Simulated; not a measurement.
PbI2 (R-3m), the program with PBE+D3BJ with spin-orbit coupling, rigid bands. Condition of this run: functional PBE, cell relaxed with it. Band gap 1.41 eV, N_c = 1.08e19 cm⁻³ and N_v = 1.24e19 cm⁻³ at 300 K, conductivity masses along y (a = (2.28, 1.31, 7.05) Å; b = (-2.28, 1.31, 7.05) Å; c = (0.00, -2.63, 7.05) Å) of 0.282 mₑ (electrons) and 0.683 mₑ (holes). Take k_BT = 0.02585 eV.

Question: What built-in voltage has an abrupt junction with N_A = 1e17 and N_D = 1e17 cm⁻³, all dopants ionised?

Answer: V_bi = E_g/e − (k_BT/e) ln(N_c N_v/(N_A N_D)) = 1.41 − 0.02585 × 9.50 = 1.16 V, for the computed gap.

Question: What thermal injection velocity √(2k_BT/πm) limits a ballistic channel along the direction named?

Answer: 1.01e7 cm/s for electrons and 6.51e6 cm/s for holes, a ratio of √(m_h/m_e) = 1.56, for dilute carriers.

Question: A film of it is 8 nm thick, with its normal along the direction named. Estimate the confinement energies in an infinite well.

Answer: ħ²π²/(2m t²) = 0.376 eV·nm²/(m/mₑ × t²) gives 20.8 meV for electrons and 8.60 meV for holes, so the gap would widen to about 1.44 eV. Finite barriers and nonparabolic bands lower this, and with several valleys or bands the heaviest mass along the normal sets the lowest level, not this average.

Rigid bands with the computed gap; masses take one relaxation time for all states. Geometry: cell and atoms relaxed with PBE+D3(BJ).

Formula and space group known from diffraction (Crystallography Open Database), not checked to be the room-temperature form: PbI2 (R-3m).
